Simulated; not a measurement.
```yaml
crystal:
  lattice:
    - [0.00000, 5.78107, 5.78107]
    - [5.80481, -0.02374, 5.80481]
    - [5.78107, 5.78107, 0.00000]
  atoms:
    - { symbol: Ca, position: [0.00000, 0.00000, 0.00000] }
    - { symbol: Ca, position: [0.00000, 0.00000, 0.50000] }
    - { symbol: Sn, position: [0.00000, 0.50000, 0.00000] }
    - { symbol: Sn, position: [0.00000, 0.50000, 0.50000] }
    - { symbol: Ca, position: [0.50000, 0.00000, 0.00000] }
    - { symbol: Ca, position: [0.50000, 0.00000, 0.50000] }
    - { symbol: Sn, position: [0.50000, 0.50000, 0.00000] }
    - { symbol: Ca, position: [0.50000, 0.50000, 0.50000] }
    - { symbol: S, position: [0.25376, 0.23872, 0.25376] }
    - { symbol: S, position: [0.25689, 0.24302, 0.75005] }
    - { symbol: S, position: [0.24995, 0.75698, 0.24995] }
    - { symbol: S, position: [0.24995, 0.75698, 0.74311] }
    - { symbol: S, position: [0.75005, 0.24302, 0.25689] }
    - { symbol: S, position: [0.75005, 0.24302, 0.75005] }
    - { symbol: S, position: [0.74311, 0.75698, 0.24995] }
    - { symbol: S, position: [0.74624, 0.76128, 0.74624] }
```

The numbers are results of PBE (plane waves to 420 eV, PAW), not measurements. No spin–orbit coupling. Its k-point mesh 4×4×4, Fermi–Dirac width 0.01 eV.

### Question
Give the composition and order of this alloy cell, and its volume, bond lengths and gap.

### Answer
A 16-atom cell of (Ca,Sn)S started in the rock salt structure, site fractions Ca 0.625, Sn 0.375, short-range order -0.07 among the nearest mixed sites of the first mixed sublattice (0 is random, a negative value favours unlike neighbours), space group R-3m at the end, an ordered arrangement that its symmetry holds.
```
Quantity                                                                                        Result
--------------------------------------------------------  --------------------------------------------
volume per atom                                                                               24.30 Å³
Ca–S bonds (within 1.22 times the sum of covalent radii)  2.872 Å on average, from 2.853 to 2.898 (30)
S–Sn bonds (within 1.22 times the sum of covalent radii)  2.938 Å on average, from 2.937 to 2.941 (18)
PBE gap over the mesh and listed points off it                                                 1.65 eV
```
